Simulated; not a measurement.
Start from GaAgS$_{2}$ in the chalcopyrite structure (space group I-42d, No. 122).

```
CELL_PARAMETERS angstrom
     -2.82565     2.82565     5.24939
      2.82565    -2.82565     5.24939
      2.82565     2.82565    -5.24939
ATOMIC_POSITIONS crystal
  Ag 0.75000 0.25000 0.50000
  Ag 0.00000 0.00000 0.00000
  Ga 0.25000 0.75000 0.50000
  Ga 0.50000 0.50000 0.00000
  S  0.15673 0.12500 0.53173
  S  0.59327 0.62500 0.46827
  S  0.37500 0.84327 0.96827
  S  0.87500 0.40673 0.03173
```

Cartesian axes are those of the cell as printed.

The values are results of PBEsol, scalar-relativistic without spin-orbit coupling, not measurements.

Strains are applied to the cell and any free atomic positions relax; under biaxial strain the out-of-plane vector relaxes too.

One change was made to it. Results:

```csv
quantity,base,after
"valence-band top at Γ (three highest levels, from the VBM)","0.00, -0.26, -0.26 eV","0.00, -0.25, -0.25 eV"
band gap,0.93 eV,0.93 eV
electron mass,"0.12 mₑ along c, 0.14 mₑ across (at Γ)","0.12 mₑ out of plane, 0.14 mₑ in plane (at Γ)"
shortest interatomic distance,2.289 Å,2.288 Å
```

Task: What was done to the base?
A. biaxial strain −0.26 %, plane normal [001], relaxed out of plane
B. strain tensor (xx, yy, zz, yz, xz, xy) = (−1.96, −1.69, +1.08, −0.48, +0.71, +0.34) %
C. isotropic strain +0.46 %
D. uniaxial strain ε_xx = −1.63 %

Result: A, biaxial strain −0.26 %, plane normal [001], relaxed out of plane. For comparison, the band gap in the other runs: uniaxial strain ε_xx = −1.63 % gives 0.98 eV; isotropic strain +0.46 % gives 0.89 eV; strain tensor (xx, yy, zz, yz, xz, xy) = (−1.96, −1.69, +1.08, −0.48, +0.71, +0.34) % gives 1.00 eV.

Effective masses come from finite differences of ±0.01 Å⁻¹. No phonon test of stability was made.
